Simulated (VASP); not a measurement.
## NbC: energy against strain

NbC (rock salt, Fm-3m, 11.259 Å³/atom and stress up to 0.09 GPa in the relaxed cell, cube axes along x, y and z) under a strain ε along a cube axis (axis z), the other axes held. PBE in VASP (plane waves, PAW), 600 eV, 18×18×18 Γ-centred mesh, Methfessel-Paxton smearing 0.10 eV; ions are relaxed, or left where forces stay under 0.02 eV/Å, within the symmetry of each cell.

Here s stands for strain and y for E less E0.

| strain (%) | E less E0 (meV/atom) |
|---|---|
| -1.50 | 5.38 |
| -1.00 | 2.37 |
| -0.50 | 0.60 |
| 0.00 | 0.00 |
| 0.50 | 0.51 |
| 1.00 | 2.07 |
| 1.50 | 4.63 |
| 3.00 | ? |

Fit y of the 7 rows that show it with a parabola. Least squares gives y = -0.002 - 0.2100·s + 2.2248·s². Residuals (row less fit): 0.061, -0.063, -0.059, 0.002, 0.061, 0.057, -0.059; standard error 0.074 (degrees of freedom: 4). Twice the quadratic coefficient over the volume, 2 × 2.2248 meV × 10⁴ × 0.1602 / 11.259 Å³, is the elastic constant C11 = about 630 GPa.

Q: Predict the withheld y at s = 3.00 from the fit, and compare with the calculation.

A: y = -0.002 - 0.2100 × 3.0 + 2.2248 × 3.0² = 19.391 meV/atom. The calculation gives 17.85 meV/atom, 1.541 meV/atom below the prediction (8.6 % of the range of y in the table). The row lies outside the fitted rows, so this is an extrapolation. From the scatter of the fitted rows alone, a prediction at this place has a standard error of 0.281 meV/atom, so the miss is 5.5 times that.

A polynomial of degree 3 through the 12 other runs of the series gives 17.71 there, so most of the miss is curvature that the fit leaves out. In a metal these values are sensitive to mesh and smearing; energies are taken to zero smearing, stresses follow the free energy. The runs aren't spin-polarised. For NbC: the electron count is odd and the run is not spin-polarised, which forces a metal. For NbC: vASP warned that the highest band is occupied, so more bands are needed. Rows are the converged runs of the series near zero and its far end, less any whose ions stayed unrelaxed beside relaxed ones; series whose fitted rows scatter by over a few per cent of the range, as at a crossing or softening among them, aren't shown in this form. Most that stay on the fit to the last digits aren't either.
